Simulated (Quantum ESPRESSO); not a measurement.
Output of a Quantum ESPRESSO run (abridged):

```
     Message from routine setup:
     using ibrav=0 with symmetry is DISCOURAGED, use correct ibrav instead
     G-vector sticks info
     --------------------
     sticks:   dense  smooth     PW     G-vecs:    dense   smooth      PW
     Sum         637     511    151                66721    47775    7775

     bravais-lattice index     =            0
     lattice parameter (alat)  =       6.0657  a.u.
     unit-cell volume          =     998.9918 (a.u.)^3
     number of atoms/cell      =            4
     number of atomic types    =            2
     number of electrons       =        52.00
     number of Kohn-Sham states=           31
     kinetic-energy cutoff     =      50.0000  Ry
     charge density cutoff     =     250.0000  Ry
     scf convergence threshold =      1.0E-10
     mixing beta               =       0.3000
     number of iterations used =            8  plain     mixing
     Exchange-correlation= SLA  PZ   NOGX NOGC
                           (   1   1   0   0   0   0   0)

     crystal axes: (cart. coord. in units of alat)
               a(1) = (   1.000000   0.000000   0.000000 )
               a(2) = (  -0.500000   0.866025   0.000000 )
               a(3) = (   0.000000   0.000000   5.168774 )

     reciprocal axes: (cart. coord. in units 2 pi/alat)
               b(1) = (  1.000000  0.577350 -0.000000 )
               b(2) = (  0.000000  1.154701  0.000000 )
               b(3) = (  0.000000 -0.000000  0.193469 )

     ./zn_lda_v1.uspp.F.UPF
     Pseudo is Ultrasoft, Zval = 20.0
     Using radial grid of  943 points,  6 beta functions with:
     Q(r) pseudized with  8 coefficients,  rinner =    1.100   1.100   1.100
                                                       1.100   1.100

     ./o_lda_v1.2.uspp.F.UPF
     Pseudo is Ultrasoft + core correction, Zval =  6.0
     Using radial grid of  737 points,  5 beta functions with:
     Q(r) pseudized with  8 coefficients,  rinner =    0.900   0.900   0.900
                                                       0.900   0.900

     atomic species   valence    mass     pseudopotential
     Zn               20.00    65.38000     Zn( 1.00)
     O                 6.00    15.99900     O ( 1.00)

      6 Sym. Ops. (no inversion) found

   Cartesian axes

     site n.     atom                  positions (alat units)
         1        Zn     tau(   1) = (   0.5000000   0.2886751   1.8692563  )
         2        Zn     tau(   2) = (   0.0000000   0.5773503   2.6826921  )
         3        O      tau(   3) = (   0.5000000   0.2886751   2.4860513  )
         4        O      tau(   4) = (   0.0000000   0.5773503   3.2995182  )

     number of k points=    14  Methfessel-Paxton smearing, width (Ry)=  0.0073
                       cart. coord. in units 2pi/alat
        k(    1) = (   0.0000000   0.0000000   0.0000000), wk =   0.0200000
        k(    2) = (   0.0000000   0.1154701   0.0000000), wk =   0.1200000
        k(    3) = (   0.0000000   0.2309401   0.0000000), wk =   0.1200000
   [... 11 lines left out ...]

     Dense  grid:    66721 G-vectors     FFT dimensions: (  32,  32, 160)

     Smooth grid:    47775 G-vectors     FFT dimensions: (  27,  27, 144)

     Initial potential from superposition of free atoms

     starting charge      51.9998, renormalised to      52.0000

     negative rho (up, down):  4.403E-04 0.000E+00

     Self-consistent Calculation

     iteration #  1     ecut=    50.00 Ry     beta= 0.30
     Davidson diagonalization with overlap
     ethr =  1.00E-02,  avg # of iterations =  4.5

     negative rho (up, down):  1.955E-04 0.000E+00

     total energy              =    -984.43066413 Ry
     estimated scf accuracy    <       5.47786065 Ry

     iteration #  2     ecut=    50.00 Ry     beta= 0.30
     Davidson diagonalization with overlap
     ethr =  1.00E-02,  avg # of iterations =  5.6

     negative rho (up, down):  1.408E-04 0.000E+00

     total energy              =    -984.71635122 Ry
     estimated scf accuracy    <      64.70305538 Ry

     iteration #  3     ecut=    50.00 Ry     beta= 0.30
     Davidson diagonalization with overlap
     ethr =  1.00E-02,  avg # of iterations =  5.6

     negative rho (up, down):  1.439E-04 0.000E+00

     total energy              =    -986.64934526 Ry
     estimated scf accuracy    <       0.92309179 Ry

   [... 13 blocks of this kind left out ...]

     iteration # 17     ecut=    50.00 Ry     beta= 0.30
     Davidson diagonalization with overlap
     ethr =  1.45E-11,  avg # of iterations =  1.0

     negative rho (up, down):  3.968E-04 0.000E+00

     total energy              =    -986.70606313 Ry
     estimated scf accuracy    <          5.7E-09 Ry

     iteration # 18     ecut=    50.00 Ry     beta= 0.30
     Davidson diagonalization with overlap
     ethr =  1.09E-11,  avg # of iterations =  1.0

     negative rho (up, down):  3.988E-04 0.000E+00

     End of self-consistent calculation

          k = 0.0000 0.0000 0.0000 (  5891 PWs)   bands (ev):

  -126.8345-125.1803 -81.5037 -81.5037 -81.3923 -79.8307 -79.8307 -79.8245
   -20.3610 -17.4441  -9.1225  -8.7507  -8.7507  -8.7037  -8.7037  -8.6326
    -8.1580  -8.1580  -7.0497  -7.0497  -6.6426  -4.9450  -3.1599  -3.1599
    -2.6325  -1.8123  -1.8123   0.0403   2.7381   4.7336   5.4957

          k = 0.0000 0.1155 0.0000 (  5924 PWs)   bands (ev):

  -126.8345-125.1802 -81.5039 -81.5038 -81.3923 -79.8310 -79.8308 -79.8245
   -20.3140 -17.4174  -9.1015  -8.7733  -8.7570  -8.7293  -8.6961  -8.4930
    -8.1696  -8.1269  -7.0698  -7.0516  -6.5871  -4.8894  -3.4699  -3.2676
    -2.5844  -1.9826  -1.8357   0.3987   2.9160   4.8797   5.7094

   [... 12 blocks of this kind left out ...]

     the Fermi energy is    -2.1072 ev

!    total energy              =    -986.70606313 Ry
     estimated scf accuracy    <          1.5E-12 Ry
     smearing contrib. (-TS)   =      -0.00025925 Ry
     internal energy E=F+TS    =    -986.70580388 Ry

     The total energy is F=E-TS. E is the sum of the following terms:
     one-electron contribution =   -3348.46743211 Ry
     hartree contribution      =    1673.09818274 Ry
     xc contribution           =     -96.89146265 Ry
     ewald contribution        =     785.55490814 Ry

     convergence has been achieved in  18 iterations

     negative rho (up, down):  3.988E-04 0.000E+00

     Forces acting on atoms (cartesian axes, Ry/au):

     atom    1 type  1   force =     0.00000000   -0.00000000    0.02697096
     atom    2 type  1   force =     0.00000000    0.00000000    0.07862209
     atom    3 type  2   force =     0.00000000    0.00000000   -0.04539689
     atom    4 type  2   force =     0.00000000   -0.00000000   -0.06019615

     Total force =     0.112220     Total SCF correction =     0.000003

     negative rho (up, down):  3.988E-04 0.000E+00
          total   stress  (Ry/bohr**3)                   (kbar)     P=      -40.83
  -0.00025250  -0.00000000   0.00000000          -37.14       -0.00        0.00
  -0.00000000  -0.00025250   0.00000000           -0.00      -37.14        0.00
   0.00000000   0.00000000  -0.00032767            0.00        0.00      -48.20

   JOB DONE.
```

Task: Write an input that gives this output.

Result: Other spellings and defaults could give the same log, and not every line can be read from it. The input that was run (DFT, LDA (PZ), plane waves, GBRV 1.5 ultrasoft (LDA) pseudopotentials):

```fortran
&control
 calculation = 'scf'
 prefix = 'pwscf'
 outdir = './tmp'
 pseudo_dir = './'
 tprnfor = .true.
 tstress = .true.
/
&system
 ibrav = 0
 nat = 4
 ntyp = 2
 ecutwfc = 50
 ecutrho = 250
 occupations = 'smearing'
 smearing = 'methfessel-paxton'
 degauss = 0.0073499
/
&electrons
 conv_thr = 1.0d-10
 mixing_beta = 0.3
/
ATOMIC_SPECIES
Zn    65.3800  zn_lda_v1.uspp.F.UPF
O     15.9990  o_lda_v1.2.uspp.F.UPF
ATOMIC_POSITIONS angstrom
Zn    1.6049162345    0.9265988200    5.9999994396
Zn    0.0000000000    1.8531976400    8.6109923271
O     1.6049162345    0.9265988200    7.9798081275
O     0.0000000000    1.8531976400   10.5909005604
K_POINTS automatic
10 10 1  0 0 0
CELL_PARAMETERS angstrom
   3.2098324689     0.0000000000     0.0000000000
  -1.6049162345     2.7797964600     0.0000000000
   0.0000000000     0.0000000000    16.5909000000
```

The starting cell comes from a database of computed structures (which also holds hypothetical and non-ambient phases and stackings), without a prior relaxation at this level. The slab is cut from that crystal, and its faces are unrelaxed. Its lattice was rescaled in the plane by a random factor within 2.5 % of one. Spin polarisation is off, though cut faces can carry moments; the slab shows no gap. The two faces of this cut differ, and no dipole correction was used. Forces in this geometry exceed 1 eV/Å.
